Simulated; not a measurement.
Cl on the 1x1 (111) surface of fcc Ir, one in a 1x1 cell, started at the site 'hollow Ir-Ir-Ir over Ir at depth 2.2 Å'

Level of theory: PBE (plane waves to 420 eV, PAW).

Model: 5-atom slab, 6.6 Å thick at the start under the adsorbate (thin: gaps and levels are the slab's own), 12x12x1 mesh, Fermi-Dirac 0.1 eV, dipole correction, 2 atoms held, the rest relaxed; symmetry of the start imposed; no spin, no spin-orbit, no U, no dispersion correction. At the end it is bonded to 3 Ir. In PBE this state lies 0.86 eV over the lowest of the starts that converged ('top Ir').

| Item | Value |
|---|---|
| adsorption energy against ½ Cl2(g) | 0.43 eV |
| work function of the top face | 5.41 eV |
| change of the work function | -0.075 eV |
| change of the step from the bottom to the top vacuum level, against the clean slab | -0.12 eV |
| energy released by relaxation | 0.22 eV |
| height of the binding atom over the mean of the host atoms within 0.3 Å of the top one | 2.266 Å |
| distance from the binding atom to the nearest atom of each host layer, top three layers | Ir at 2.76 Å, Ir at 4.45 Å, Ir at 6.85 Å |
| largest move of a host atom | 0.01 Å |
| caution | the clean host was not checked against rearrangement in a larger or rattled cell |
| cost | about 60 core-seconds (a rough figure) |

A negative adsorption energy means that the adsorbate is more stable on the surface than in its reference.
